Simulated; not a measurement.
Step 3 of the relaxation of O interstitial in zinc-blende InAs, charge 0: positions (Å) and forces (eV/Å). All values below come from PBE, PAW (plane waves to 420 eV). 2×2×2 shifted k-points, no spin polarisation. The relaxation began from host sites, with small random moves. Other starts of this defect can end lower.

```
65
Lattice="12.3714 0.0000 0.0000 0.0000 0.0000 -12.3714 0.0000 12.3714 0.0000" Properties=species:S:1:pos:R:3:forces:R:3 pbc="T T T"
In     0.0018    -0.0054    -0.0120   -0.0479    0.0630    0.0735
In     0.0425     3.1093    -3.0763   -0.5525    0.0419    0.0104
In     3.0628     3.1242    -0.0043   -0.0245   -0.0525    0.2696
In     3.0877     0.0403    -3.0943   -0.1211   -0.2824   -0.2487
As     1.5449     4.6223    -1.5773   -0.0182    0.3696    0.3838
As     1.5410     1.6057    -4.5713    0.2355   -0.2267   -0.4150
As     4.5529     1.6019    -1.5999   -0.5009    0.8570   -0.5006
As     4.5967     4.6413    -4.6645    0.4708    0.2712    0.1106
In     0.0110     6.1845    -0.0138    0.0416   -0.0603   -0.0442
In     0.0132     9.2745    -3.0915    0.0178    0.0211   -0.0335
In     3.0821     9.2794    -0.0078   -0.0265    0.0206   -0.0369
In     3.0882     6.1545    -3.0894    0.1080    0.0889    0.0350
As     1.5517    10.8506    -1.5554   -0.0192   -0.1553    0.0220
As     1.5651     7.7145    -4.6308   -0.0733    0.1380    0.0120
As     4.6402     7.7350    -1.5435   -0.0384   -0.0538   -0.0607
As     4.6423    10.8413    -4.6400   -0.0564   -0.0209    0.0228
In    -0.0102     0.0015    -6.1901    0.0563    0.0876    0.0292
In    -0.0111     3.1059    -9.2745    0.0815   -0.0181    0.0058
In     3.1015     3.1069    -6.1550   -0.2810   -0.1107   -0.1657
In     3.0992     0.0045    -9.2599   -0.0628    0.0843   -0.0610
As     1.5499     4.6608    -7.7382    0.0028   -0.0940    0.0345
As     1.5309     1.5393   -10.8141    0.0544    0.0561   -0.0159
As     4.6299     1.5610    -7.7153    0.0570   -0.0322   -0.0369
As     4.6452     4.6545   -10.8198   -0.0324   -0.0365   -0.0146
In     0.0072     6.1959    -6.1758   -0.0564   -0.0466   -0.0434
In     0.0000     9.2792    -9.2744   -0.0562    0.0300    0.0010
In     3.0898     9.2795    -6.1784    0.0222    0.0255    0.0213
In     3.0977     6.2054    -9.2821   -0.0331   -0.0018   -0.0275
As     1.5495    10.8307    -7.7289   -0.0253   -0.0197    0.0533
As     1.5373     7.7483   -10.8267    0.0218   -0.0550    0.0020
As     4.6378     7.7478    -7.7345    0.0324    0.0456   -0.0199
As     4.6266    10.8293   -10.8256   -0.0104    0.0529   -0.0509
In     6.2020    -0.0113     0.0192    0.2096   -0.1992    0.2023
In     6.1553     3.1147    -3.1108    0.0030    0.0091   -0.1918
In     9.2761     3.1088    -0.0097    0.0506   -0.0140   -0.0310
In     9.2858     0.0093    -3.0986    0.0148    0.0157   -0.0305
As     7.7187     4.6372    -1.5703    0.0636    0.0371    0.1194
As     7.7207     1.5460    -4.6378    0.0159    0.0361   -0.0109
As    10.8269     1.5487    -1.5490    0.0212    0.0846    0.0053
As    10.8218     4.6500    -4.6335    0.0431   -0.0567    0.0377
In     6.1925     6.1786    -0.0122   -0.0287    0.0509    0.0400
In     6.1857     9.2806    -3.0967   -0.0159    0.0062   -0.0169
In     9.2814     9.2731     0.0064   -0.0061   -0.0071    0.0666
In     9.2698     6.1922    -3.0876    0.0706    0.0484   -0.0600
As     7.7378    10.8364    -1.5465   -0.0818    0.0091   -0.0827
As     7.7365     7.7414    -4.6498   -0.0199    0.0071    0.0410
As    10.8264     7.7456    -1.5435   -0.0470   -0.0336   -0.0300
As    10.8329    10.8251    -4.6430   -0.0259   -0.0211    0.0508
In     6.1827     0.0029    -6.1893    0.0156    0.0098   -0.0107
In     6.1863     3.1034    -9.2642   -0.0751    0.0295   -0.0029
In     9.2697     3.1029    -6.1854    0.0532   -0.0317    0.0510
In     9.2734    -0.0123    -9.2806    0.0497   -0.0118   -0.0143
As     7.7371     4.6504    -7.7318   -0.0191    0.0176   -0.0077
As     7.7275     1.5668   -10.8236   -0.0381    0.0358   -0.0446
As    10.8185     1.5496    -7.7372   -0.0623    0.0510    0.0217
As    10.8285     4.6453   -10.8275   -0.0528    0.0714   -0.0404
In     6.1867     6.1920    -6.1915   -0.1200   -0.0377    0.0756
In     6.1986     9.2789    -9.2768   -0.0176   -0.0046    0.0020
In     9.2802     9.2816    -6.1908    0.0421   -0.0125    0.0183
In     9.2798     6.1835    -9.2784    0.0415    0.0195   -0.0269
As     7.7362    10.8253    -7.7336   -0.0564    0.0484    0.0128
As     7.7264     7.7343   -10.8226    0.0334   -0.0341   -0.0561
As    10.8222     7.7371    -7.7298    0.0328   -0.0141   -0.0081
As    10.8203    10.8279   -10.8298    0.0370   -0.0010    0.0211
O      3.2728     2.6905    -3.0169    0.7032   -1.0944    0.5881
```

The cell's energy here lies 2.36 eV above the relaxed end, reached after 22 steps.
